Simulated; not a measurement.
Here is the system:

```yaml
crystal:
  lattice:
    - [3.54828, 0.00000, 0.00000]
    - [0.00000, 11.39306, 0.00000]
    - [0.00000, 0.00000, 4.87163]
  atoms:
    - { symbol: V, position: [0.00000, 0.14934, 0.88938] }
    - { symbol: V, position: [0.00000, 0.85066, 0.88938] }
    - { symbol: V, position: [0.50000, 0.35066, 0.11062] }
    - { symbol: V, position: [0.50000, 0.64934, 0.11062] }
    - { symbol: O, position: [0.00000, 0.00000, 0.99453] }
    - { symbol: O, position: [0.50000, 0.50000, 0.00547] }
    - { symbol: O, position: [0.00000, 0.14610, 0.56672] }
    - { symbol: O, position: [0.00000, 0.85390, 0.56672] }
    - { symbol: O, position: [0.50000, 0.35390, 0.43328] }
    - { symbol: O, position: [0.50000, 0.64610, 0.43328] }
    - { symbol: O, position: [0.50000, 0.18171, 0.98915] }
    - { symbol: O, position: [0.50000, 0.81829, 0.98915] }
    - { symbol: O, position: [0.00000, 0.31829, 0.01085] }
    - { symbol: O, position: [0.00000, 0.68171, 0.01085] }
```

No spin polarisation.

Level of theory: PBEsol/PAW, no spin-orbit coupling. k-mesh 8×3×6 (Γ-centred); smearing 0.05 eV (Fermi–Dirac).

Problem. Predict the gap character and smallest direct gap.

Solution. The gap character comes out as indirect, k = (3/8, 1/3, -1/2) in the run's primitive reciprocal basis → Γ and the smallest direct gap comes out as 2.34 eV.

Load acts through the strain it causes; cell and atoms are relaxed under it. Whether these cells are dynamically stable was not tested. All final runs are without spin polarisation. The cell was made from V2O5 (space group Pmmn, No. 59; layered, stacked along the Cartesian z axis) by this change: pressure −1 GPa. No dispersion term is included in the PBEsol runs.
